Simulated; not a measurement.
Consider HgSe in the zinc blende structure (space group F-43m, No. 216; a = 6.260 Å). Axes: x, y, z lie along the cube axes.

Computed with PBE, scalar-relativistic without spin-orbit coupling.

Base values:

* **Volume per atom**: 30.66 Å³
* **Band gap**: zero

Now apply this change: tensile biaxial strain of 0.48 % in the plane normal to [001], as in epitaxy on a mismatched substrate; the out-of-plane cell vector and the atoms relax.

Problem. What does the calculation give for the volume per atom after the change?

Solution. The volume per atom increases by 0.08 Å³ (30.66 Å³ → 30.74 Å³).

Problem. Predict the new band gap.

Solution. The band gap is still zero.

With Hg present, leaving out spin-orbit coupling can change the band edges. No phonon test of stability was made. All final runs are without spin polarisation. Gaps under 0.05 eV, about the width of the smearing, are given as zero. The zero or small gap of HgSe can change with the level of theory.
